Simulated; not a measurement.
# Pressure series in Cu3N

Base system: Cu₃N (space group Pm-3m, No. 221).

Cu3N is modelled in the cubic space group Pm-3m (No. 221), Pearson symbol cP4. Cell: a = 3.827 Å, b = 3.827 Å, c = 3.827 Å, α = 90.00°, β = 90.00°, γ = 90.00°. Cu on 3d is coordinated by 2 N at 1.913 Å and 8 Cu at 2.706 Å. N on 1a sees 6 Cu at 1.913 Å (octahedral). (Neighbours: up to the widest gap in distance over summed covalent radii, below 1.35, at either atom.)

Cell and atoms are relaxed at each pressure.

The values are results of PBE, scalar-relativistic without spin-orbit coupling, not measurements.

Computed cases, in order: pressure −2 GPa; pressure −1 GPa; 0 GPa (base); pressure 0.9 GPa; pressure 9 GPa; pressure 15 GPa; pressure 22.5 GPa; pressure 30 GPa.

Between which two neighbouring cases does the band gap open or close?

Between pressure 0.9 GPa (0.20 eV) and pressure 9 GPa (zero). The whole series: pressure −2 GPa: 0.28 eV; pressure −1 GPa: 0.25 eV; 0 GPa (base): 0.22 eV; pressure 0.9 GPa: 0.20 eV; pressure 9 GPa: zero; pressure 15 GPa: zero; pressure 22.5 GPa: zero; pressure 30 GPa: zero.

The mesh was chosen for an insulator and is coarse for the gapless case. Load acts through the strain it causes; cell and atoms are relaxed under it. Stability against distortions was not tested. Competing high-pressure phases were not computed. The final runs are not spin-polarised. A zero or small gap of Cu3N can be the functional's error rather than a property of the material.
